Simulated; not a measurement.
Starting structure for Br on the 1x1 (100) surface of rock-salt TiC (cut with top plane C + Ti), one in a 2x2 cell, started at the site 'bridge C-Ti (span 2.2 Å)'.

Host crystal: rock-salt TiC, a metal or without a clear band gap (PBE).

```
CELL_PARAMETERS angstrom
      6.12783     0.00000     0.00000
      0.00000     6.12783     0.00000
      0.00000     0.00000    25.50000
ATOMIC_POSITIONS crystal
  C  0.00000 0.00000 0.37102
  C  0.00000 0.50000 0.37102
  C  0.50000 0.00000 0.37102
  C  0.50000 0.50000 0.37102
  Ti 0.25000 0.25000 0.37574
  Ti 0.25000 0.75000 0.37574
  Ti 0.75000 0.25000 0.37574
  Ti 0.75000 0.75000 0.37574
  C  0.25000 0.25000 0.45751
  C  0.25000 0.75000 0.45751
  C  0.75000 0.25000 0.45751
  C  0.75000 0.75000 0.45751
  Ti 0.00000 0.00000 0.45820
  Ti 0.00000 0.50000 0.45820
  Ti 0.50000 0.00000 0.45820
  Ti 0.50000 0.50000 0.45820
  C  0.00000 0.00000 0.54249
  C  0.00000 0.50000 0.54249
  C  0.50000 0.00000 0.54249
  C  0.50000 0.50000 0.54249
  Ti 0.25000 0.25000 0.54180
  Ti 0.25000 0.75000 0.54180
  Ti 0.75000 0.25000 0.54180
  Ti 0.75000 0.75000 0.54180
  C  0.25000 0.25000 0.62898
  C  0.25000 0.75000 0.62898
  C  0.75000 0.25000 0.62898
  C  0.75000 0.75000 0.62898
  Ti 0.00000 0.00000 0.62426
  Ti 0.00000 0.50000 0.62426
  Ti 0.50000 0.00000 0.62426
  Ti 0.50000 0.50000 0.62426
  Br 0.12500 0.12500 0.72859
```

Method: PBE (plane waves to 420 eV, PAW).

Set-up: 33 atoms, 6.6 Å thick at the start under the adsorbate (thin: gaps and levels are the slab's own); mesh 5x5x1; 0.1 eV smearing; dipole correction on; 16 atoms held, the rest relaxed; held to the start's symmetry, so lower structures may exist; no spin, no spin-orbit, no U, no dispersion correction. Held atoms (counted from 1): 1, 2, 3, 4, 5, 6, 7, 8, 9, 10, 11, 12, 13, 14, 15, 16.

Which atoms move most when this structure relaxes, how far, and what energy is gained?

the energy falls by 0.34 eV. At the end it is bonded to Ti. In PBE it is, or lies within 0.03 eV of, the lowest of the starts that converged. Moves over a fifth of the largest (Å, atoms counted from 1):

```csv
atom,Δx,Δy,Δz
Br33,-0.77,-0.77,0.05
Ti29,0.00,0.00,0.23
```

Path of the relaxation:

```json
[
 {"step": "1", "E − E_final (eV)": "0.336", "largest force component (eV/Å)": "1.560"},
 {"step": "3", "E − E_final (eV)": "0.144", "largest force component (eV/Å)": "0.216"},
 {"step": "4", "E − E_final (eV)": "0.126", "largest force component (eV/Å)": "0.162"},
 {"step": "6", "E − E_final (eV)": "0.071", "largest force component (eV/Å)": "0.184"},
 {"step": "8", "E − E_final (eV)": "0.014", "largest force component (eV/Å)": "0.058"},
 {"step": "11", "E − E_final (eV)": "0.000", "largest force component (eV/Å)": "0.020"},
 {"step": "12", "E − E_final (eV)": "0.000", "largest force component (eV/Å)": "0.033"},
 {"step": "14", "E − E_final (eV)": "0.000", "largest force component (eV/Å)": "0.001"}
]
```
